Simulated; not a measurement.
Start of a relaxation of (CdS)6/(CdSe)6 zinc blende (001) superlattice on InP (CdS and CdSe held in this type, which need not be the stable form):

```yaml
crystal:
  lattice:
    - [4.21475, 0.00000, 0.00000]
    - [0.00000, 4.21475, 0.00000]
    - [0.00000, 0.00000, 36.90666]
  atoms:
    - { symbol: Cd, position: [0.00000, 0.00000, 0.00000] }
    - { symbol: S, position: [0.50000, 0.00000, 0.04011] }
    - { symbol: Cd, position: [0.50000, 0.50000, 0.08023] }
    - { symbol: S, position: [0.00000, 0.50000, 0.12034] }
    - { symbol: Cd, position: [0.00000, 0.00000, 0.16045] }
    - { symbol: S, position: [0.50000, 0.00000, 0.20057] }
    - { symbol: Cd, position: [0.50000, 0.50000, 0.24068] }
    - { symbol: S, position: [0.00000, 0.50000, 0.28079] }
    - { symbol: Cd, position: [0.00000, 0.00000, 0.32091] }
    - { symbol: S, position: [0.50000, 0.00000, 0.36102] }
    - { symbol: Cd, position: [0.50000, 0.50000, 0.40113] }
    - { symbol: S, position: [0.00000, 0.50000, 0.44125] }
    - { symbol: Cd, position: [0.00000, 0.00000, 0.48136] }
    - { symbol: Se, position: [0.50000, 0.00000, 0.52458] }
    - { symbol: Cd, position: [0.50000, 0.50000, 0.56780] }
    - { symbol: Se, position: [0.00000, 0.50000, 0.61102] }
    - { symbol: Cd, position: [0.00000, 0.00000, 0.65424] }
    - { symbol: Se, position: [0.50000, 0.00000, 0.69746] }
    - { symbol: Cd, position: [0.50000, 0.50000, 0.74068] }
    - { symbol: Se, position: [0.00000, 0.50000, 0.78390] }
    - { symbol: Cd, position: [0.00000, 0.00000, 0.82712] }
    - { symbol: Se, position: [0.50000, 0.00000, 0.87034] }
    - { symbol: Cd, position: [0.50000, 0.50000, 0.91356] }
    - { symbol: Se, position: [0.00000, 0.50000, 0.95678] }
```

Level of theory: PBE (plane waves to 420 eV, PAW). No spin–orbit coupling. Its k-point mesh 6×6×1, Fermi–Dirac width 0.01 eV.

Held fixed: cell quantities a, b, angles; free forces relaxed under 0.02 eV/Å.

Question: What does it relax into, and how much energy is released?

Answer: The energy falls by 0.032 eV, and the end has space group P-4m2, which the start had and the run cannot lower.

```yaml
crystal:
  lattice:
    - [4.21475, 0.00000, 0.00000]
    - [0.00000, 4.21475, 0.00000]
    - [0.00000, 0.00000, 37.16804]
  atoms:
    - { symbol: Cd, position: [0.00000, 0.00000, 0.00323] }
    - { symbol: S, position: [0.50000, 0.00000, 0.04291] }
    - { symbol: Cd, position: [0.50000, 0.50000, 0.08252] }
    - { symbol: S, position: [0.00000, 0.50000, 0.12207] }
    - { symbol: Cd, position: [0.00000, 0.00000, 0.16161] }
    - { symbol: S, position: [0.50000, 0.00000, 0.20115] }
    - { symbol: Cd, position: [0.50000, 0.50000, 0.24068] }
    - { symbol: S, position: [0.00000, 0.50000, 0.28021] }
    - { symbol: Cd, position: [0.00000, 0.00000, 0.31975] }
    - { symbol: S, position: [0.50000, 0.00000, 0.35929] }
    - { symbol: Cd, position: [0.50000, 0.50000, 0.39884] }
    - { symbol: S, position: [0.00000, 0.50000, 0.43845] }
    - { symbol: Cd, position: [0.00000, 0.00000, 0.47813] }
    - { symbol: Se, position: [0.50000, 0.00000, 0.52183] }
    - { symbol: Cd, position: [0.50000, 0.50000, 0.56553] }
    - { symbol: Se, position: [0.00000, 0.50000, 0.60931] }
    - { symbol: Cd, position: [0.00000, 0.00000, 0.65309] }
    - { symbol: Se, position: [0.50000, 0.00000, 0.69688] }
    - { symbol: Cd, position: [0.50000, 0.50000, 0.74068] }
    - { symbol: Se, position: [0.00000, 0.50000, 0.78447] }
    - { symbol: Cd, position: [0.00000, 0.00000, 0.82826] }
    - { symbol: Se, position: [0.50000, 0.00000, 0.87205] }
    - { symbol: Cd, position: [0.50000, 0.50000, 0.91583] }
    - { symbol: Se, position: [0.00000, 0.50000, 0.95953] }
```
